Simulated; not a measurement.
**Hf-slab (1×1) on MoS2 (1×1), started at antiparallel, shifted by (2/3,1/3) (MoS2 trigonal-prismatic (1H); facing atoms over hollows or bridges; layers strained to one cell); the local minimum reached from a spacing of 2.7 Å, and another start can end elsewhere**

All values below come from PBE+D3(BJ) (plane waves to 420 eV, PAW). No spin–orbit coupling; the runs are not spin-polarised. Its k-point mesh 15×15×1, Fermi–Dirac width 0.05 eV. A dipole correction is on.

* **gap between facing atomic planes**: 1.77 Å
* **step of the vacuum level across the stack (top less bottom)**: -0.36 eV
* **in-plane strain of Hf-slab against the same thin slab relaxed alone**: +0.1 %
* **interaction energy of the frozen layers**: -206.1 meV/Å²
* **interaction energy without the D3 term at this geometry**: -131.4 meV/Å²
* **work functions of the lower and upper faces**: 4.73 and 4.37 eV
* **estimate of the barrier from a rigid shift of the sheet's edges**: withheld, since binding this strong or this close can mix the sheet's bands with the metal's
* **work function of the free Hf-slab face**: 4.43 eV
* **electron barrier by the Schottky–Mott rule, from the layers frozen as in the stack**: 0.22 eV

```yaml
crystal:
  lattice:
    - [3.15398, 0.00000, 0.00000]
    - [-1.57699, 2.73143, 0.00000]
    - [0.00000, 0.00000, 31.52000]
  atoms:
    - { symbol: S, position: [0.66667, 0.33333, 0.30294] }
    - { symbol: Mo, position: [0.33333, 0.66667, 0.35175] }
    - { symbol: S, position: [0.66667, 0.33333, 0.40646] }
    - { symbol: Hf, position: [0.33333, 0.66667, 0.46263] }
    - { symbol: Hf, position: [0.00000, 0.00000, 0.54082] }
    - { symbol: Hf, position: [0.33333, 0.66667, 0.62346] }
    - { symbol: Hf, position: [0.00000, 0.00000, 0.69898] }
```
